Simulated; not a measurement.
Surface: Si(100) 2x1 dimer surface, one row of 4 dimers, 5 layers, bottom layer H-capped and fixed, every top atom capped by H; cell 7.7 x 15.3 Å; two neighbouring H replaced by SH; about 5 Å thick over the host's atoms, 24 atoms held; the lower dihydride is canted and the layers over it are shifted sideways by a few tenths of an Å, alike in all states. Calculation: PBE-D3(BJ) (plane waves to 420 eV, PAW). k mesh 2 x 1 x 1. The slab states were run without spin polarisation. A thicker slab, a larger cell or a denser mesh can move such energies by a tenth of an eV or more. Electronic energies at 0 K: ends relaxed, saddle points by climbing-image NEB or a search from the band's top, no zero-point energy. The saddle order is not shown. The ends were relaxed from one prepared geometry each.

Elementary step: H2S attacks the fragment of TMG (twice exchanged) and alkane forms, starting from the surface left by an earlier step (the surface fragment of TMG exchanges a second ligand with a neighbouring S-H group), after CH4 has left.

Start:

```
atom    x (Å)  y (Å)   z (Å)
------  -----  -----  ------
S(62)   4.702  8.496   9.684
S(64)   8.698  8.527   9.678
Ga(a0)  6.710  7.462   9.949
C(a5)   6.718  5.537  10.362
H(a6)   6.716  4.945   9.441
H(a7)   7.623  5.293  10.931
H(a8)   5.819  5.288  10.938
S(c0)   6.682  8.419  12.447
H(c1)   7.553  7.514  12.954
H(c2)   5.615  7.677  12.826
```

End:

```
atom    x (Å)  y (Å)   z (Å)
------  -----  -----  ------
S(62)   4.586  8.341   9.680
S(64)   8.836  8.317   9.683
Ga(a0)  6.712  8.598  10.267
C(a5)   6.575  5.140  11.178
H(a6)   6.907  5.433  10.175
H(a7)   6.595  4.047  11.253
H(a8)   5.554  5.500  11.346
S(c0)   6.773  9.185  12.405
H(c1)   7.248  5.571  11.927
H(c2)   5.422  9.190  12.507
```

Problem. Give the geometry at the top of the path.

Solution. 
```
atom    x (Å)  y (Å)  z (Å)
------  -----  -----  -----
S(62)    4.62   8.50   9.69
S(64)    8.83   8.49   9.71
Ga(a0)   6.72   7.86  10.12
C(a5)    6.74   5.73  10.54
H(a6)    6.71   5.53   9.45
H(a7)    7.67   5.29  10.91
H(a8)    5.86   5.23  10.96
S(c0)    6.71   8.10  12.56
H(c1)    6.71   6.73  11.64
H(c2)    5.35   8.09  12.59
```
It lies 0.88 eV over the start.

Here TMG is trimethylgallium.
